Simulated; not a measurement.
Where the default PAW files enter, the runs use the earlier of the program's two default sets.

Input:

```
CELL_PARAMETERS angstrom
      3.59928     0.00000     0.00000
     -1.79964     3.11707     0.00000
      1.79964     1.03902     2.93880
ATOMIC_POSITIONS crystal
  Zr 0.00000 0.00000 0.00000
  O  0.50000 0.75000 0.75000
  O  0.50000 0.25000 0.25000
```

Space group of this cell: Fm-3m, fluorite. The cell is taken as given.

Level of theory: r2SCAN (plane waves, PAW).

The current runs along the normal of the first two printed vectors; no spin-orbit coupling. Scaled by the factor s: the length along the current (ions clamped). Meshes 12×12×12 and 12×12 across the current in all rows.

```csv
s,mean pressure (GPa),slowest mid-gap decay constant κ (1/Å)
0.97,8.5,0.428
1.00,-0.2,0.440
1.03,-7.0,?
```

Question: Take the slope of the slowest mid-gap decay constant κ against ln s from the two given rows, extrapolate to s = 1.03, and say what the run there gives.

Answer: Slope = (0.428 − 0.440) / ln 0.97 = 0.394 1/Å. The line gives 0.440 + (0.394) × ln 1.03 = 0.452 1/Å. The run gives 0.444 1/Å, 0.008 1/Å under the line, 66 % of the predicted step.
